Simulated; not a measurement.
```
CELL_PARAMETERS angstrom
      2.85689     0.00000     0.00000
     -1.42844     2.47414     0.00000
      0.00000     0.00000    16.43620
ATOMIC_POSITIONS crystal
  Al 0.00000 0.00000 0.00135
  Al 0.66667 0.33333 0.14398
  Al 0.33333 0.66667 0.28571
  Al 0.00000 0.00000 0.42744
  Al 0.66667 0.33333 0.57008
  Al 0.00000 0.00000 0.71388
  Al 0.66667 0.33333 0.85755
```

Level of theory: PBE (plane waves to 420 eV, PAW). Scalar-relativistic, without spin–orbit coupling. Its k-point mesh 27×27×7, Fermi–Dirac width 0.1 eV.

Task: Which polytype is this, and how does it compare with the cubic form?

Result: Al 7H (hccchhh), stacking ACBACAC, hexagonality 57 %, space group P-3m1 (a stacking that need not occur in nature); +16 meV/atom against 3C, layer spacing over a = 0.8219 (ideal 0.8165).
